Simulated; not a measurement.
BPO4 (I-4, No. 82) was calculated with G0W0@PBEsol+SOC (plane waves, hard PAW, contour deformation, complete-basis limit, spin–orbit shift from PBEsol).

Numerical settings: largest k mesh 6×6×6 (not extrapolated in the mesh).

Cell (measured lattice):

Space group I-4 (No. 82); a = 4.332 Å, b = 4.332 Å, c = 6.640 Å, α = 90.00°, β = 90.00°, γ = 90.00°

```csv
atom,site,symmetry,x,y,z
P,2a,-4..,0.0000,0.0000,0.0000
B,2c,-4..,0.0000,0.5000,0.2500
O,8g,1,0.1380,0.2600,0.1310
```
(The calculation used a cell of 6 atoms; values per cell refer to that cell.)

Problem. What does this level give for the band gap?

Solution. 
- band gap = 10.80 eV

Note: spin–orbit coupling enters as the shift of the gap found with a semilocal functional; cell and atoms aren't relaxed at this level.

Computed values are for the static lattice.

Cost on a shared machine: about 4 core-hours (a rough figure).

The program is a quantum-chemistry and plane-wave code.
